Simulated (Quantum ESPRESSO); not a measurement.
Output of a Quantum ESPRESSO run (abridged):

```
     G-vector sticks info
     --------------------
     sticks:   dense  smooth     PW     G-vecs:    dense   smooth      PW
     Sum        1973     987    315                53577    18913    3293

     bravais-lattice index     =            7
     lattice parameter (alat)  =       7.6877  a.u.
     unit-cell volume          =     554.2666 (a.u.)^3
     number of atoms/cell      =            5
     number of atomic types    =            3
     number of electrons       =        49.00
     number of Kohn-Sham states=           30
     kinetic-energy cutoff     =      40.0000  Ry
     charge density cutoff     =     320.0000  Ry
     scf convergence threshold =      1.0E-10
     mixing beta               =       0.7000
     number of iterations used =            8  plain     mixing
     Exchange-correlation= SLA  PZ   NOGX NOGC
                           (   1   1   0   0   0   0   0)

     crystal axes: (cart. coord. in units of alat)
               a(1) = (   0.500000  -0.500000   1.219938 )
               a(2) = (   0.500000   0.500000   1.219938 )
               a(3) = (  -0.500000  -0.500000   1.219938 )

     reciprocal axes: (cart. coord. in units 2 pi/alat)
               b(1) = (  1.000000 -1.000000  0.000000 )
               b(2) = (  0.000000  1.000000  0.409857 )
               b(3) = ( -1.000000  0.000000  0.409857 )

     ./y_lda_v1.4.uspp.F.UPF
     Pseudo is Ultrasoft + core correction, Zval = 11.0
     Using radial grid of  885 points,  6 beta functions with:
     Q(r) pseudized with  8 coefficients,  rinner =    1.200   1.200   1.200
                                                       1.200   1.200

     ./si_lda_v1.uspp.F.UPF
     Pseudo is Ultrasoft + core correction, Zval =  4.0
     Using radial grid of  899 points,  6 beta functions with:
     Q(r) pseudized with  8 coefficients,  rinner =    0.900   0.900   0.900
                                                       0.900   0.900

     ./ir_lda_v1.2.uspp.F.UPF
     Pseudo is Ultrasoft + core correction, Zval = 15.0
     Using radial grid of  983 points,  7 beta functions with:
     Q(r) pseudized with  8 coefficients,  rinner =    1.400   1.400   1.400
                                                       1.400   1.400

     atomic species   valence    mass     pseudopotential
     Y                11.00    88.90580     Y ( 1.00)
     Si                4.00    28.08500     Si( 1.00)
     Ir               15.00   192.21700     Ir( 1.00)

     16 Sym. Ops., with inversion, found

   Cartesian axes

     site n.     atom                  positions (alat units)
         1        Y      tau(   1) = (   0.0000000   0.0000000   0.0000000  )
         2        Si     tau(   2) = (   0.0000000   0.0000000   1.5175781  )
         3        Si     tau(   3) = (   0.0000000   0.0000000   0.9222973  )
         4        Ir     tau(   4) = (  -0.5000000   0.0000000   0.6099688  )
         5        Ir     tau(   5) = (   0.0000000   0.5000000   0.6099688  )

     number of k points=    75  Fermi-Dirac smearing, width (Ry)=  0.0073
                       cart. coord. in units 2pi/alat
        k(    1) = (   0.0000000   0.0000000   0.0000000), wk =   0.0027435
        k(    2) = (  -0.1111111   0.0000000   0.0455397), wk =   0.0219479
        k(    3) = (  -0.2222222   0.0000000   0.0910793), wk =   0.0219479
   [... 72 lines left out ...]

     Dense  grid:    53577 G-vectors     FFT dimensions: (  64,  64,  64)

     Smooth grid:    18913 G-vectors     FFT dimensions: (  45,  45,  45)

     Initial potential from superposition of free atoms

     starting charge      47.9950, renormalised to      49.0000

     negative rho (up, down):  7.138E-01 0.000E+00

     Self-consistent Calculation

     iteration #  1     ecut=    40.00 Ry     beta= 0.70
     Davidson diagonalization with overlap
     ethr =  1.00E-02,  avg # of iterations =  2.2

     negative rho (up, down):  5.697E-01 0.000E+00

     total energy              =    -474.49850465 Ry
     estimated scf accuracy    <       3.10308220 Ry

     iteration #  2     ecut=    40.00 Ry     beta= 0.70
     Davidson diagonalization with overlap
     ethr =  6.33E-03,  avg # of iterations =  3.7

     negative rho (up, down):  6.222E-01 0.000E+00

     total energy              =    -474.68837870 Ry
     estimated scf accuracy    <      10.84236774 Ry

     iteration #  3     ecut=    40.00 Ry     beta= 0.70
     Davidson diagonalization with overlap
     ethr =  6.33E-03,  avg # of iterations =  2.3

     negative rho (up, down):  6.234E-01 0.000E+00

     total energy              =    -476.22251403 Ry
     estimated scf accuracy    <       0.05243877 Ry

   [... 7 blocks of this kind left out ...]

     iteration # 11     ecut=    40.00 Ry     beta= 0.70
     Davidson diagonalization with overlap
     ethr =  5.17E-12,  avg # of iterations =  6.3

     negative rho (up, down):  6.191E-01 0.000E+00

     total energy              =    -476.26534059 Ry
     estimated scf accuracy    <          2.0E-10 Ry

     iteration # 12     ecut=    40.00 Ry     beta= 0.70
     Davidson diagonalization with overlap
     ethr =  4.04E-13,  avg # of iterations =  4.1

     negative rho (up, down):  6.191E-01 0.000E+00

     End of self-consistent calculation

          k = 0.0000 0.0000 0.0000 (  2355 PWs)   bands (ev):

   -33.6298 -33.6298 -33.4148 -33.4148 -33.3613 -33.3132 -26.5831  -6.6545
    -6.6377  -6.6377   4.0382   7.2473   8.7253  10.2817  10.5010  10.5010
    12.3712  13.0463  13.0463  13.4071  13.7151  14.6843  14.6843  14.7045
    15.1929  16.4102  18.1666  18.1666  18.4114  19.3696

          k =-0.1111 0.0000 0.0455 (  2368 PWs)   bands (ev):

   -33.6238 -33.6234 -33.4218 -33.4213 -33.3599 -33.3146 -26.5825  -6.6544
    -6.6519  -6.6360   4.1840   7.2522   8.8696  10.2647  10.4190  10.6439
    12.0251  12.9073  12.9839  13.4670  13.8085  14.4505  14.5412  14.5872
    15.2303  16.5509  17.3992  17.9119  19.4086  19.6729

   [... 73 blocks of this kind left out ...]

     the Fermi energy is    15.8468 ev

!    total energy              =    -476.26534059 Ry
     estimated scf accuracy    <          5.4E-11 Ry
     smearing contrib. (-TS)   =      -0.00407728 Ry
     internal energy E=F+TS    =    -476.26126332 Ry

     The total energy is F=E-TS. E is the sum of the following terms:
     one-electron contribution =    -105.40877146 Ry
     hartree contribution      =      83.22843800 Ry
     xc contribution           =    -136.93361616 Ry
     ewald contribution        =    -317.14731368 Ry

     convergence has been achieved in  12 iterations

     negative rho (up, down):  6.191E-01 0.000E+00

     Forces acting on atoms (cartesian axes, Ry/au):

     atom    1 type  1   force =     0.00000000    0.00000000   -0.00000000
     atom    2 type  2   force =    -0.00000000    0.00000000    0.00401561
     atom    3 type  2   force =     0.00000000   -0.00000000   -0.00401561
     atom    4 type  3   force =     0.00000000   -0.00000000   -0.00000000
     atom    5 type  3   force =    -0.00000000    0.00000000    0.00000000

     Total force =     0.005679     Total SCF correction =     0.000007

     negative rho (up, down):  6.191E-01 0.000E+00
          total   stress  (Ry/bohr**3)                   (kbar)     P=      -70.96
  -0.00051825   0.00000000   0.00000000          -76.24        0.00        0.00
   0.00000000  -0.00051825  -0.00000000            0.00      -76.24       -0.00
   0.00000000  -0.00000000  -0.00041063            0.00       -0.00      -60.41

   JOB DONE.
```

**Question.** Write an input that gives this output.

**Answer.** Other spellings and defaults could give the same log, and not every line can be read from it. The input that was run (DFT, LDA (PZ), plane waves, GBRV 1.5 ultrasoft (LDA) pseudopotentials):

```fortran
&CONTROL
 calculation = 'scf',
 prefix = 'y(siir)2',
 outdir = './out',
 pseudo_dir = './',
 tprnfor = .true.,
 tstress = .true.,
/
&SYSTEM
 ibrav = 7,
 celldm(1) = 7.687651539,
 celldm(3) = 2.43987532355,
 nat = 5,
 ntyp = 3,
 ecutwfc = 40,
 ecutrho = 320,
 occupations = 'smearing',
 smearing = 'fd',
 degauss = 0.0073499,
/
&ELECTRONS
 conv_thr = 1.0d-10,
/
ATOMIC_SPECIES
Y     88.9058  y_lda_v1.4.uspp.F.UPF
Si    28.0850  si_lda_v1.uspp.F.UPF
Ir   192.2170  ir_lda_v1.2.uspp.F.UPF
ATOMIC_POSITIONS {angstrom}
Y     0.000000000    0.000000000    0.000000000
Si    0.000000000    0.000000000    6.173704803
Si    0.000000000    0.000000000    3.752025197
Ir   -2.034065000    0.000000000    2.481432500
Ir    0.000000000    2.034065000    2.481432500
K_POINTS {automatic}
9 9 9  0 0 0
```

The starting cell comes from a database of computed structures (which also holds hypothetical and non-ambient phases and stackings), without a prior relaxation at this level. Spin polarisation is off. With a pressure of about -7 GPa the cell is away from its equilibrium volume at this level.
